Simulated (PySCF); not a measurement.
## How far to go with the cutoff of the density grid: C (R-3m, 2 atoms in the cell)

```
CELL_PARAMETERS angstrom
      0.00000     1.79242     1.79242
      1.79242     0.00000     1.79242
      1.79242     1.79242     0.00000
ATOMIC_POSITIONS crystal
  C  0.00805 0.00805 0.00805
  C  0.25000 0.25000 0.25000
```

Level of theory: PBE, Gaussian basis gth-dzvp-molopt-sr, GTH pseudopotentials gth-pbe, FFT density fitting with multigrid (PySCF 2.14.0).

Base settings: cell.basis = gth-dzvp-molopt-sr; cell.pseudo = gth-pbe; cell.ke_cutoff = 110 Ha; make_kpts mesh = 4 4 4; mf.xc = PBE; smearing.sigma = 0.000367493 Ha; smearing.method = fermi; cell.precision = 1e-07; solver class = KRKS; density fitting = multigrid_numint.

The second cell is the first with its lattice scaled by 0.98.

The mesh stays at the base's, so the ladder's end is converged at best in this setting alone.

Only quantities that move along the ladder and can be compared are tabulated.

Core times come from one kind of shared machine, to one figure; runs under 30 s give none.

The starting cell has typed, rounded lattice constants, without a prior relaxation at this level. Its lattice was rescaled by up to half a per cent. One atom was moved a little off its site on purpose. Values carry the incompleteness of an atom-centred basis.

Steps (cell.ke_cutoff): 38 Ha; 55 Ha; 66 Ha; 77 Ha; 99 Ha; 121 Ha; 132 Ha; 165 Ha; 192 Ha; 220 Ha; 264 Ha.

**Question.** What is the coarsest cell.ke_cutoff that holds the energy of the compressed cell less the first within 0.2 meV/atom of the last step, with all finer ones?

**Answer.** 55 Ha; the step before is off by 0.52 meV/atom.

**Question.** What is the coarsest cell.ke_cutoff that holds the free energy within 1 meV/atom of the last step, with all finer ones?

**Answer.** 55 Ha; the step before is off by 2.6 meV/atom.

| cell.ke_cutoff | free energy less the last step's (meV/atom) | energy of the compressed cell less the first (meV/atom) | core time / last (rough) |
|---|---|---|---|
| 38 Ha | 2.65 | 25.15 | – |
| 55 Ha | 0.64 | 25.52 | – |
| 66 Ha | -0.26 | 25.63 | – |
| 77 Ha | -0.24 | 25.67 | 0.2 |
| 99 Ha | -0.21 | 25.70 | 0.2 |
| 121 Ha | -0.09 | 25.69 | 0.4 |
| 132 Ha | -0.02 | 25.68 | 0.4 |
| 165 Ha | 0.01 | 25.67 | 0.5 |
| 192 Ha | 0.01 | 25.67 | 0.4 |
| 220 Ha | 0.01 | 25.67 | 0.6 |
| 264 Ha | 0.00 | 25.67 | 1 |

The energy difference between the two cells stays within 1 meV/atom of the last step's from 38 Ha on, the total only from 55 Ha on: much of the error is common to both cells and cancels.

Left out of this page: 5 runs of the series outside the window shown, repeating another row's setting, or not comparable.
